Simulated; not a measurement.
Start from Ge in the diamond structure (space group Fd-3m, No. 227; a = 5.676 Å). Axes: x, y, z lie along the cube axes.

Level of theory: PBEsol (plane waves to 420 eV, PAW, scalar-relativistic without spin-orbit coupling).

For the base:

The band gap is zero and the volume per atom comes out as 22.86 Å³. The pressure comes out as 0.0 GPa.

Perturbation: biaxial strain −1.67 %, plane normal [111], relaxed out of plane (Cartesian); in-plane vectors clamped, the third vector and the atoms free.

**Question.** How does this affect the band gap?

**Answer.** The band gap stays close to zero: about 0.008 eV on the 14×14×14 k-mesh, with the highest filled level at Γ and the lowest empty one at L.

**Question.** What does the calculation give for the volume per atom after the change?

**Answer.** The volume per atom falls by 0.61 Å³ to 22.25 Å³.

**Question.** How does this affect the pressure?

**Answer.** The pressure (mean of the normal stresses, compression positive) goes from zero to 2.0 GPa.

Stability against distortions was not tested. A zero or small gap of Ge can be the functional's error rather than a property of the material.

The program is an electronic-structure code.
